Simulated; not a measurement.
RbBr: energy against volume

RbBr (rock salt, Fm-3m, 43.201 Å³/atom at rest, cube axes along x, y and z) under an equal strain ε along all three axes. PBE in a plane-wave DFT program (PAW, default set), 420 eV, 8×8×8 Γ-centred mesh, Fermi-Dirac smearing 0.05 eV; ions are relaxed within the symmetry of each cell.

Here V stands for volume and E for E less E0.

```csv
volume (Å³/atom),E less E0 (meV/atom),pressure (GPa)
39.429,?,?
40.661,6.24,0.84
41.286,3.44,0.60
41.918,1.50,0.39
42.557,0.37,0.19
43.201,0.00,0.00
43.853,0.35,-0.17
44.510,1.38,-0.33
45.175,3.04,-0.47
45.846,5.31,-0.61
```

Taking the third-order Birch-Murnaghan form, a cubic in V^(-2/3) for E over the 9 complete rows: With u = V^(-2/3) - 0.0813, the rows have u = 0.0032697, 0.0024140, 0.0015704, 0.0007388, -0.0000785, -0.0008856, -0.0016789, -0.0024622, -0.0032333. Least squares gives E = 0.004 + 88.3·u + 545419·u² + 3299349·u³. Residuals (row less fit): 0.001, -0.002, -0.001, 0.002, 0.000, -0.001, 0.002, -0.004, 0.001; standard error 0.003 (degrees of freedom: 5). Its minimum lies at u = -0.0000810, so V0 = (0.0812190)^(-3/2) = 43.20. There d²E/du² = 1089000 and d³E/du³ = 1.980e7, so B0 = (4/9) × 43.20^(-7/3) × 1089000 × 0.160218 = 11.8 GPa (the last factor turns the table's units into GPa).

Task: Estimate the missing E (V = 39.429); what did the run itself give?

Result: u = 0.0050223, so E = 0.004 + 88.3 × 0.0050223 + 545419 × 0.0050223² + 3299349 × 0.0050223³ = 14.623 meV/atom. The calculation gives 14.63 meV/atom, 0.007 meV/atom above the prediction (0.0 % of the range of E in the table). The row lies outside the fitted rows, so this is an extrapolation. The fitted rows scatter only by rounding.

Other structures, which can take over under pressure, weren't tried. Rows are the converged runs of the series near zero and its far end; series whose fitted rows scatter by over a few per cent of the range, as at a crossing or softening among them, aren't shown in this form.
